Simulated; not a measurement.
## TiAl under a change: 6 layers

Consider TiAl in the CsCl type structure (space group Pm-3m, No. 221; a = 3.1562 Å; a cell from a computed database, its experimental status unchecked). Axes: x, y, z lie along the cube axes.

Modification: a free-standing slab of 6 layers (12 atoms, 2 a layer) is cut normal to [110], with 15 Å of vacuum and the in-plane cell held at bulk.

All numbers come from PBEsol (PAW; 420 eV plane waves; spin-orbit coupling left out). k-mesh 15×11×1 (Γ-centred); smearing 0.05 eV (Fermi–Dirac), for the changed cell.

- Shortest interatomic distance: 2.765 Å (base 2.733 Å)
- Band gap: zero (base zero)
- Excess energy per area of both faces (slab less bulk energy over the cell's area; it includes the energy gained as layers below the surface buckle, so it is not cleanly twice a surface energy): 3.2 J/m² (uncertain by up to 0.1 J/m²)
- Buckling: atoms move by up to 0.52 Å. In the outermost layers Al moves outwards, and all the layers below buckle too, so the whole slab leaves the CsCl type structure and has no bulk-like middle. The spacings below are between the layers' mean heights
- Thickness between the outermost nuclei (Al): 12.19 Å
- Change of the spacing d12 from its bulk value of 2.232 Å: +5.6 %
- Change of the spacing d23 from its bulk value of 2.232 Å: +2.4 %

The excess energy carries the mismatch between the slab's and the bulk's meshes. Stability against distortions was not tested. The final runs are not spin-polarised. An odd electron count without spin: TiAl. TiAl has a high density of states at the Fermi level and may be magnetic at this level.
